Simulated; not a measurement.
AlP (R3m), the program with PBEsol with spin-orbit coupling, rigid bands: Condition of this run: uniaxial stress along [111] of -2 GPa (compression positive) (the target of the relaxation). band gap 1.39 eV, N_c = 1.76e19 cm⁻³ and N_v = 3.05e19 cm⁻³ at 300 K, conductivity masses of 0.335 mₑ (electrons) and 0.623 mₑ (holes). Take k_BT = 0.02585 eV.

### Question
Find the intrinsic carrier density and the intrinsic Fermi level.

### Answer
n_i = √(N_c N_v) exp(−E_g/2k_BT) = 2.32e19 × exp(−26.88) = 4.9e7 cm⁻³. The level lies (k_BT/2) ln(N_v/N_c) = 7 meV from mid-gap (positive towards the conduction band). Each 0.1 eV added to the gap lowers n_i by a factor of 6.9.

### Question
What built-in voltage has an abrupt junction with N_A = 1e17 and N_D = 1e17 cm⁻³, all dopants ionised?

### Answer
V_bi = E_g/e − (k_BT/e) ln(N_c N_v/(N_A N_D)) = 1.39 − 0.02585 × 10.89 = 1.11 V. It follows the computed gap one for one.

### Question
A film of it is 8 nm thick. Estimate the confinement energies in an infinite well.

### Answer
ħ²π²/(2m t²) = 0.376 eV·nm²/(m/mₑ × t²) gives 17.5 meV for electrons and 9.43 meV for holes, so the gap would widen to about 1.42 eV. Finite barriers and nonparabolic bands lower this, and with several valleys or bands the heaviest mass along the normal sets the lowest level, not this average.

Rigid, parabolic bands with the computed gap; masses take one relaxation time for all states.
